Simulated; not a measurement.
Step 2 of the relaxation of Al vacancy + O interstitial in fcc Al, charge 0: positions (Å) and forces (eV/Å). The numbers are results of PBE, PAW (plane waves to 420 eV), not measurements. 4×4×4 shifted k-points, no spin polarisation. The relaxation began from host sites. No random moves were made, so the site's symmetry is held. Other starts of this defect can end lower.

```
108
Lattice="12.1259 0.0000 0.0000 0.0000 12.1259 0.0000 0.0000 0.0000 12.1259" Properties=species:S:1:pos:R:3:forces:R:3 pbc="T T T"
Al    -0.0344     2.0378     2.0378    0.0259    0.0217    0.0217
Al     1.9764     0.0000     2.0093   -0.1388    0.0000   -0.3393
Al     1.9764     2.0093     0.0000   -0.1388   -0.3393    0.0000
Al    -0.0027     0.0000     4.0270    0.0091    0.0000    0.0144
Al     0.0025     2.0171     6.0629    0.0044   -0.0044    0.0000
Al     2.0146     0.0000     6.0629    0.0011    0.0000    0.0000
Al     2.0167     2.0197     4.0383    0.0173    0.0010    0.0049
Al    -0.0027     0.0000     8.0989    0.0091    0.0000   -0.0144
Al    -0.0344     2.0378    10.0881    0.0259    0.0217   -0.0217
Al     1.9764     0.0000    10.1165   -0.1388    0.0000    0.3393
Al     2.0167     2.0197     8.0876    0.0173    0.0010   -0.0049
Al    -0.0027     4.0270     0.0000    0.0091    0.0144    0.0000
Al     0.0025     6.0629     2.0171    0.0044    0.0000   -0.0044
Al     2.0167     4.0383     2.0197    0.0173    0.0049    0.0010
Al     2.0146     6.0629     0.0000    0.0011    0.0000    0.0000
Al     0.0048     4.0349     4.0349    0.0029    0.0135    0.0135
Al    -0.0017     6.0629     6.0629   -0.0046    0.0000    0.0000
Al     2.0179     4.0341     6.0629    0.0061    0.0108    0.0000
Al     2.0179     6.0629     4.0341    0.0061    0.0000    0.0108
Al     0.0048     4.0349     8.0910    0.0029    0.0135   -0.0135
Al     0.0025     6.0629    10.1088    0.0044    0.0000    0.0044
Al     2.0167     4.0383    10.1062    0.0173    0.0049   -0.0010
Al     2.0179     6.0629     8.0918    0.0061    0.0000   -0.0108
Al    -0.0027     8.0989     0.0000    0.0091   -0.0144    0.0000
Al    -0.0344    10.0881     2.0378    0.0259   -0.0217    0.0217
Al     2.0167     8.0876     2.0197    0.0173   -0.0049    0.0010
Al     1.9764    10.1165     0.0000   -0.1388    0.3393    0.0000
Al     0.0048     8.0910     4.0349    0.0029   -0.0135    0.0135
Al     0.0025    10.1088     6.0629    0.0044    0.0044    0.0000
Al     2.0179     8.0918     6.0629    0.0061   -0.0108    0.0000
Al     2.0167    10.1062     4.0383    0.0173   -0.0010    0.0049
Al     0.0048     8.0910     8.0910    0.0029   -0.0135   -0.0135
Al    -0.0344    10.0881    10.0881    0.0259   -0.0217   -0.0217
Al     2.0167     8.0876    10.1062    0.0173   -0.0049   -0.0010
Al     2.0167    10.1062     8.0876    0.0173   -0.0010   -0.0049
Al     4.1200     0.0000     0.0000    0.1964    0.0000    0.0000
Al     4.0096     1.9850     1.9850   -0.0013    0.0105    0.0105
Al     6.0914     0.0000     2.0230    0.0008    0.0000    0.0210
Al     6.0914     2.0230     0.0000    0.0008    0.0210    0.0000
Al     4.0331     0.0000     4.0394    0.0097    0.0000    0.0020
Al     4.0376     2.0159     6.0629    0.0096    0.0069    0.0000
Al     6.0597     0.0000     6.0629    0.0103    0.0000    0.0000
Al     6.0600     2.0142     4.0312   -0.0129    0.0082   -0.0009
Al     4.0331     0.0000     8.0865    0.0097    0.0000   -0.0020
Al     4.0096     1.9850    10.1409   -0.0013    0.0105   -0.0105
Al     6.0914     0.0000    10.1028    0.0008    0.0000   -0.0210
Al     6.0600     2.0142     8.0947   -0.0129    0.0082    0.0009
Al     4.0331     4.0394     0.0000    0.0097    0.0020    0.0000
Al     4.0376     6.0629     2.0159    0.0096    0.0000    0.0069
Al     6.0600     4.0312     2.0142   -0.0129   -0.0009    0.0082
Al     6.0597     6.0629     0.0000    0.0103    0.0000    0.0000
Al     4.0356     4.0306     4.0306    0.0105   -0.0028   -0.0028
Al     4.0352     6.0629     6.0629    0.0079    0.0000    0.0000
Al     6.0578     4.0346     6.0629   -0.0023    0.0121    0.0000
Al     6.0578     6.0629     4.0346   -0.0023    0.0000    0.0121
Al     4.0356     4.0306     8.0953    0.0105   -0.0028    0.0028
Al     4.0376     6.0629    10.1099    0.0096    0.0000   -0.0069
Al     6.0600     4.0312    10.1117   -0.0129   -0.0009   -0.0082
Al     6.0578     6.0629     8.0912   -0.0023    0.0000   -0.0121
Al     4.0331     8.0865     0.0000    0.0097   -0.0020    0.0000
Al     4.0096    10.1409     1.9850   -0.0013   -0.0105    0.0105
Al     6.0600     8.0947     2.0142   -0.0129    0.0009    0.0082
Al     6.0914    10.1028     0.0000    0.0008   -0.0210    0.0000
Al     4.0356     8.0953     4.0306    0.0105    0.0028   -0.0028
Al     4.0376    10.1099     6.0629    0.0096   -0.0069    0.0000
Al     6.0578     8.0912     6.0629   -0.0023   -0.0121    0.0000
Al     6.0600    10.1117     4.0312   -0.0129   -0.0082   -0.0009
Al     4.0356     8.0953     8.0953    0.0105    0.0028    0.0028
Al     4.0096    10.1409    10.1409   -0.0013   -0.0105   -0.0105
Al     6.0600     8.0947    10.1117   -0.0129    0.0009   -0.0082
Al     6.0600    10.1117     8.0947   -0.0129   -0.0082    0.0009
Al     8.1191     0.0000     0.0000   -0.0189    0.0000    0.0000
Al     8.1022     2.0152     2.0152   -0.0037    0.0060    0.0060
Al    10.1607     0.0000     1.9816   -0.0018    0.0000    0.0098
Al    10.1607     1.9816     0.0000   -0.0018    0.0098    0.0000
Al     8.0988     0.0000     4.0260    0.0103    0.0000    0.0057
Al     8.0804     2.0148     6.0629   -0.0209    0.0028    0.0000
Al    10.1089     0.0000     6.0629    0.0001    0.0000    0.0000
Al    10.1060     2.0163     4.0441   -0.0264   -0.0025    0.0190
Al     8.0988     0.0000     8.0999    0.0103    0.0000   -0.0057
Al     8.1022     2.0152    10.1107   -0.0037    0.0060   -0.0060
Al    10.1607     0.0000    10.1443   -0.0018    0.0000   -0.0098
Al    10.1060     2.0163     8.0818   -0.0264   -0.0025   -0.0190
Al     8.0988     4.0260     0.0000    0.0103    0.0057    0.0000
Al     8.0804     6.0629     2.0148   -0.0209    0.0000    0.0028
Al    10.1060     4.0441     2.0163   -0.0264    0.0190   -0.0025
Al    10.1089     6.0629     0.0000    0.0001    0.0000    0.0000
Al     8.0812     4.0395     4.0395   -0.0079    0.0060    0.0060
Al     8.0904     6.0629     6.0629    0.0099    0.0000    0.0000
Al    10.1115     4.0333     6.0629   -0.0043    0.0020    0.0000
Al    10.1115     6.0629     4.0333   -0.0043    0.0000    0.0020
Al     8.0812     4.0395     8.0864   -0.0079    0.0060   -0.0060
Al     8.0804     6.0629    10.1111   -0.0209    0.0000   -0.0028
Al    10.1060     4.0441    10.1096   -0.0264    0.0190    0.0025
Al    10.1115     6.0629     8.0926   -0.0043    0.0000   -0.0020
Al     8.0988     8.0999     0.0000    0.0103   -0.0057    0.0000
Al     8.1022    10.1107     2.0152   -0.0037   -0.0060    0.0060
Al    10.1060     8.0818     2.0163   -0.0264   -0.0190   -0.0025
Al    10.1607    10.1443     0.0000   -0.0018   -0.0098    0.0000
Al     8.0812     8.0864     4.0395   -0.0079   -0.0060    0.0060
Al     8.0804    10.1111     6.0629   -0.0209   -0.0028    0.0000
Al    10.1115     8.0926     6.0629   -0.0043   -0.0020    0.0000
Al    10.1060    10.1096     4.0441   -0.0264    0.0025    0.0190
Al     8.0812     8.0864     8.0864   -0.0079   -0.0060   -0.0060
Al     8.1022    10.1107    10.1107   -0.0037   -0.0060   -0.0060
Al    10.1060     8.0818    10.1096   -0.0264   -0.0190    0.0025
Al    10.1060    10.1096     8.0818   -0.0264    0.0025   -0.0190
O      1.5318     0.0000     0.0000    0.3308    0.0000    0.0000
```

The cell's energy here lies 0.059 eV above the relaxed end, reached after 4 steps.
